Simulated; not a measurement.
# By hand: energy of the reaction between neutral defects in AlN (wurtzite, P6₃mc)

This concerns the energy of the reaction between neutral defects in AlN (wurtzite, P6₃mc). Reaction: cell B + Al (fcc) → cell A. A negative value means that the right-hand side lies lower.

A: a supercell of 72 sites of AlN (wurtzite, P6₃mc) with Mn off the lattice sites (3 N at 2.05 Å and 6 Al at 2.29–2.32 Å); an odd number of electrons; spin state with PBE: net moment 3.0 μB a cell.

B: a supercell of 72 sites of AlN (wurtzite, P6₃mc) with Mn on an Al site (4 N at 1.92–1.98 Å); spin state with PBE: net moment 4.0 μB a cell.

Method: PAW, neutral cells at 0 K with nuclei at rest, on structures from PBE. The program runs with its default PAW set. Other levels take these structures. The lattices are those relaxed with PBE, so at other levels the solids can be strained, which adds to the spread. Larger cells are relaxed from a start prepared with the learned potential CHGNet, on a coarser mesh till forces fall under 0.03 eV/Å, which some starts already meet. A dispersion term (D3(BJ), or D4 for r2SCAN) was computed beside these levels and is taken off wherever the name lacks it. The d electrons get no Hubbard U. Spin states are those reached from the starting moments, not proven ground states. Cell A has symmetry P3m1 within 0.02 Å and got no random move, so less symmetric positions, which may lie lower, weren't tried. Cell B has symmetry P3m1 within 0.02 Å and got no random move, so less symmetric positions, which may lie lower, weren't tried.

Total energies of the cells in eV, at zero smearing width. They compare only within one column; the weights balance every element.

```
cell          atoms  weight        r2SCAN          RPBE
------------  -----  ------  ------------  ------------
A: AlN:Mn_i      73      +1  -37321.48714  -37326.02954
B: AlN:Mn_Al     72      −1  -36785.45543  -36790.05035
Al (fcc)          1      −1    -540.40590    -540.44257
```

r2SCAN: (-37321.48714) − (-36785.45543) − (-540.40590) = 4.374 eV.

RPBE: (-37326.02954) − (-36790.05035) − (-540.44257) = 4.463 eV.

What follows from the r2SCAN value: Per mole of the reaction as written, 4.374 eV × 96.485 = 422.0 kJ.
